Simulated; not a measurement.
Data:

```yaml
crystal:
  lattice:
    - [3.32930, 0.00000, 0.00000]
    - [-1.66465, 2.88326, 0.00000]
    - [0.00000, 0.00000, 5.37658]
  atoms:
    - { symbol: Gd, position: [0.33333, 0.66667, 0.75000] }
    - { symbol: Gd, position: [0.66667, 0.33333, 0.25000] }
```

The cell is hcp gadolinium relaxed under a pressure of 9 GPa. Spin-polarised, with starting moments of sign Gd+ Gd+.

The values are results of Kohn–Sham DFT with the PBEsol functional, run with PAW and 420 eV plane waves, spin-orbit coupling left out, not measurements. Γ-centred 15×15×8 mesh, Fermi–Dirac width 0.05 eV.

### Question
Estimate the band gap.

### Answer
Zero.

### Question
What largest site moment does the calculation give?

### Answer
7.2 μB.

The magnetic state is the one reached from the starting moments; lower states were not searched for. The state of the f shell was not checked for lower solutions. Relaxations keep the symmetry of their start, so a distortion to a lower symmetry or another phase is not found.
